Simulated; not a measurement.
Worked calculations on one periodic cell of amorphous B32N32: B32N32, 64 atoms, volume 603.3 Å³, made by a melt-quench on the CHGNet potential and relaxed with DFT. Method: PBE, scalar-relativistic without spin-orbit coupling (plane waves to 420 eV, PAW). Sampling: a 2×2×2 Γ-centred mesh; Fermi-Dirac width 0.02 eV; no spin polarisation. The cell is small and was quenched far faster than a real film, so it is one sample of the glass.

Q: What are its mass density and number density?

A: Mass: 32 × 10.810 + 32 × 14.007 = 794.1 u. With 1 u/Å³ = 1.66054 g/cm³ the density is 794.1 × 1.66054 / 603.3 = 2.19 g/cm³; the number density is 64 / 603.3 = 0.1061 atoms/Å³.

Total energies at the same level (extrapolated to zero smearing): the glass cell -17330.299 eV at 5.3 GPa; bulk hexagonal BN (AA'), relaxed, -1084.8611 eV for 4 atoms.

Q: How much energy would crystallisation to that phase release at 0 K?

A: Per atom: -17330.299/64 − (-1084.8611/4) = -270.7859 − (-271.2153) = +0.429 eV. A formula unit has 2 atoms, so this is 0.859 eV, or 83 kJ/mol (1 eV = 96.485 kJ/mol). Slower cooling tends to lower it.

Q: Count formal charges (B +3, N -3). What does the count lead one to expect at the Fermi level, and what does the calculation give?

A: 32 × (+3) + 32 × (-3) = 0. The charges balance, so the anion-derived valence states can be full and a gap can open. The calculation finds a gap of 2.25 eV between the highest filled and lowest empty level on this mesh. The cell has 0 cation-cation bonds.

The cell was scaled and its atoms relaxed again at each volume (one k-point at (1/4, 1/4, 1/4)): 549.0 Å³, 17.12 GPa; 585.2 Å³, 9.32 GPa; 603.3 Å³, 5.34 GPa.

Q: Estimate the bulk modulus over this range from B = −dP/d ln V.

A: Between the ends: −(5.34 − 17.12) / ln(603.3/549.0) = 125 GPa, a mean over the range at 0 K with the atoms relaxed.
